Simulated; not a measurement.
A worked fit of the energy of slabs against their depth, with one run withheld: a (001) slab of SrO (cut from a parent of space group no. 225; 8 atoms in the cell)

```
CELL_PARAMETERS angstrom
      3.63043     0.00000     0.00000
     -3.63043     3.63043     0.00000
      0.00000     0.00000    21.70131
ATOMIC_POSITIONS crystal
  O  0.00000 0.50000 0.44085
  O  0.00000 0.00000 0.32256
  O  0.00000 0.50000 0.67744
  O  0.00000 0.00000 0.55915
  Sr 0.00000 0.00000 0.44085
  Sr 0.00000 0.50000 0.32256
  Sr 0.00000 0.00000 0.67744
  Sr 0.00000 0.50000 0.55915
```
(The smallest cell of the table.)

Method: PBEsol, PAW files made with PBE (plane waves).

Base settings: basis.ecutwfc = 420 eV; kpoints.mp_grid.grid = 9 9 1; hamiltonian.xc = pbesol; hamiltonian.pseudopotentials = {kind: paw} (the program's default PAW files); scf.occupations.method = fermi_dirac; scf.occupations.width = 0.05 eV.

The starting cell has typed, rounded lattice constants, without a prior relaxation at this level. The slab is cut from that crystal, and its faces are unrelaxed. Its lattice was rescaled by up to half a per cent. Spin polarisation is off, though cut faces can carry moments; a gap of a slab can lie between surface states.

Deep slabs follow E = 2Aγ + N·e, so a straight line through E against N gives the surface energy without a separate bulk run; a round N·e is taken off to keep the numbers short. The area A is 13.180 Å².

| atoms N | E − N·(-2028.027 eV) (eV) |
|---|---|
| 8 | 0.6691 |
| 12 | ? |
| 16 | 0.3349 |
| 20 | 0.1675 |
| 24 | 0.0003 |

### Question
Fit the line to the 4 rows given and predict the withheld one.

### Answer
Means: x̄ = 17.000, ȳ = 0.29295. Σ(x − x̄)(y − ȳ) = -5.852 and Σ(x − x̄)² = 140.0, so b = -0.04180 and a = ȳ − b·x̄ = 1.0035; γ = a/2A = 0.610 J/m² (unrelaxed) and e = -2028.0688 eV per atom. The largest residual of the fitted rows is 0.00020. At x = 12 the line gives 0.5019 eV. The run gave 0.5021 eV, a miss of 0.0002 eV. The table is a window of a longer ladder. The rows were chosen because the form fits them, the withheld one included, so this shows the method and is no test of the form.

Left out of this page: 1 run of the series outside the window shown, repeating another row's setting, or not comparable.

Keys are those of the program.
